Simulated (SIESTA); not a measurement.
## Convergence study of the k-point mesh for CdI₂ (P3m1, 6 atoms in the cell)

```
CELL_PARAMETERS angstrom
      4.25816     0.00000     0.00000
     -2.12908     3.68768     0.00000
      0.00000     0.00000    14.52328
ATOMIC_POSITIONS crystal
  Cd 0.33333 0.66667 0.50348
  Cd 0.66667 0.33333 0.00004
  I  0.00000 0.00000 0.61789
  I  0.00000 0.00000 0.11789
  I  0.66667 0.33333 0.38208
  I  0.33333 0.66667 0.88208
```

Level of theory: SIESTA with LDA PW92, numerical atomic orbitals TZP, PseudoDojo LDA standard norm-conserving potentials (rewritten from UPF to PSML).

Base settings: XC.functional = LDA; XC.authors = PW92; potentials = PseudoDojo LDA standard; PAO.BasisSize = TZP; PAO.EnergyShift = 0.005 Ry; MeshCutoff = 400 Ry; kgrid.MonkhorstPack = 3 3 1; OccupationFunction = FD; ElectronicTemperature = 10 K; MaxSCFIterations = 150.

The second cell is the first with its lattice scaled by 0.98.

Only quantities that move along the ladder and can be compared are tabulated.

Core times come from one kind of shared machine, to one figure; runs under 30 s give none.

The starting cell comes from a database of computed structures (which also holds hypothetical and non-ambient phases and stackings), without a prior relaxation at this level. Its lattice was rescaled by up to half a per cent. One atom was moved a little off its site on purpose. Spin-orbit coupling is off. Values carry the incompleteness of an atom-centred basis.

| kgrid.MonkhorstPack | free energy less the last step's (meV/atom) | energy of the compressed cell less the first (meV/atom) | pressure (GPa) | largest difference of a force vector from the last step's (eV/Å) | gap on the mesh (eV) | core time / last (rough) |
|---|---|---|---|---|---|---|
| 2 2 1 | 317.60 | 15.89 | -0.04 | 0.033 | 2.134 | 0.3 |
| 3 3 1 | 48.11 | -18.32 | -2.32 | 0.014 | 2.408 | 0.2 |
| 4 4 1 | 10.45 | -24.82 | -2.75 | 0.013 | 2.240 | – |
| 5 5 2 | 1.85 | -26.68 | -2.86 | 0.001 | 2.417 | 0.3 |
| 6 6 2 | 0.44 | -27.05 | -2.89 | 0.000 | 2.247 | 0.3 |
| 7 7 2 | 0.12 | -27.16 | -2.89 | 0.000 | 2.337 | 0.4 |
| 8 8 2 | 0.04 | -27.18 | -2.89 | 0.000 | 2.247 | 0.2 |
| 9 9 3 | 0.01 | -27.19 | -2.90 | 0.000 | 2.299 | 0.2 |
| 10 10 3 | 0.00 | -27.20 | -2.90 | 0.000 | 2.244 | 0.4 |
| 11 11 3 | 0.00 | -27.20 | -2.90 | 0.000 | 2.280 | 0.3 |
| 12 12 3 | 0.00 | -27.20 | -2.90 | 0.000 | 2.243 | 0.3 |
| 13 13 4 | 0.00 | -27.20 | -2.90 | 0.000 | 2.270 | 0.6 |
| 14 14 4 | 0.00 | -27.20 | -2.90 | 0.000 | 2.244 | 0.5 |
| 16 16 4 | 0.00 | -27.20 | -2.90 | 0.000 | 2.244 | 0.6 |
| 17 17 5 | 0.00 | -27.20 | -2.90 | 0.000 | 2.260 | 0.7 |
| 19 19 5 | 0.00 | -27.20 | -2.90 | 0.000 | 2.257 | 1 |

Coarsest kgrid.MonkhorstPack that holds the energy of the compressed cell less the first within 1 meV/atom of the last step, with all finer ones: 5 5 2, at about 0.3 of the last step's time; the step before is off by 2.4 meV/atom.

Coarsest kgrid.MonkhorstPack that holds the free energy within 0.5 meV/atom of the last step, with all finer ones: 6 6 2, at about 0.3 of the last step's time; the step before is off by 1.9 meV/atom.

Coarsest kgrid.MonkhorstPack that holds the pressure within 0.05 GPa of the last step, with all finer ones: 5 5 2, at about 0.3 of the last step's time; the step before is off by 0.15 GPa.

The energy difference between the two cells stays within 1 meV/atom of the last step's from 5 5 2 on, the total only from 6 6 2 on: much of the error is common to both cells and cancels.

The gap on the mesh jumps up and down from mesh to mesh; it is no smooth measure of convergence.
